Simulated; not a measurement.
**What strain tensor (xx, yy, zz, yz, xz, xy) = (−1.77, +1.78, +0.88, +1.19, −1.06, −0.68) % does to MoSe2**

The parent structure is MoSe2 in the 2H-MoS2 type structure (space group P6_3/mmc, No. 194; a = 3.3049 Å, c = 13.0914 Å; layered, stacked along the Cartesian z axis). Axes: x lies along a and z along c of the hexagonal cell.

Perturbation: the symmetric strain tensor [-0.0177 -0.0067 -0.0106; -0.0067 0.0178 0.0119; -0.0106 0.0119 0.0088], atoms relaxed at fixed cell.

Computed with r2SCAN+rVV10, scalar-relativistic without spin-orbit coupling, earlier PAW set. k-mesh 11×11×3 (Γ-centred); smearing 0.05 eV (Fermi–Dirac).

- Space group = P-1 (No. 2) (base P6_3/mmc (No. 194))
- Shortest interatomic distance = 2.514 Å (base 2.527 Å)
- Energy relative to the base (free energy F) = +7.7 meV/atom
- Band gap = 1.02 eV (base 0.98 eV)
- Gap character = indirect, Γ → k = (0.364, -0.182, 0) in the run's primitive reciprocal basis
- Electron mass (principal values) = 0.49, 0.59, 0.84 mₑ (off the special points) (base 0.50, 0.53, 0.77 mₑ (off the special points))
- Hole mass (principal values) = 0.74, 1.1, 1.1 mₑ (at Γ) (base 0.83, 0.83, 1.2 mₑ (at Γ))
- Valence-band top at Γ (three highest levels, from the VBM) = 0.00, -1.00, -1.01 eV (base 0.00, -0.98, -1.03 eV)
- Largest internal atomic displacement = 0.071 Å
- Stress (xx, yy, zz, yz, xz, xy; compression positive) = (2.62, -2.42, -0.29, -0.36, 0.24, 0.88) GPa

Final structure:

```
MoSe2
1.0
    3.24642    -0.02231    -0.03503
   -1.64253     2.92424     0.05158
   -0.13877     0.15579    13.20661
Mo Se
2 4
Cartesian
 -0.03360   1.97569   3.32401
  1.49872   1.08203   9.89915
 -0.14208   2.09373   8.27098
  1.57453   0.99888   1.63791
  1.60721   0.96399   4.95217
 -0.10941   2.05884  11.58525
```

Masses are band curvatures over ±0.01 Å⁻¹ around the edge. No phonon test of stability was made. k-point labels follow each cell's own Brillouin zone.
